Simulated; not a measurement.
SiO2 (C2/c, No. 15, 18 atoms in the cell; start mp-12787), treated with PBE-D4 (PAW).

Settings: plane-wave cutoff 500 eV, 10×10×6 k mesh (along the axes of the cell as run), gaussian smearing 0.02 eV, scalar-relativistic PAW data made under PBE.

Cell (relaxed at this level):

Space group C2/c (No. 15); a = 13.7861 Å, b = 4.8457 Å, c = 8.6660 Å, α = γ = 90.00°, β = 128.76°

| atom | site | symmetry | x | y | z |
|---|---|---|---|---|---|
| Si | 8f | 1 | 0.1665 | 0.2587 | 0.1515 |
| Si | 4e | 2 | 0.0000 | 0.0376 | 0.2500 |
| O | 8f | 1 | 0.0609 | 0.2350 | 0.1797 |
| O | 8f | 1 | 0.3915 | 0.3413 | 0.0701 |
| O | 8f | 1 | 0.2892 | 0.0777 | 0.3193 |
(The calculation used a cell of 18 atoms; values per cell refer to that cell.)

Q: Predict the band gap.

A: 
band gap: 5.84 eV (on the SCF k mesh)

Note: the relaxation could not lower the start's symmetry, so the cell can be a saddle point above a distorted one.

Static lattice: no zero-point or thermal effects.

Computing time: very roughly 14 core-minutes.

A start named mp-… is a Materials Project structure, which need not be a measured phase.
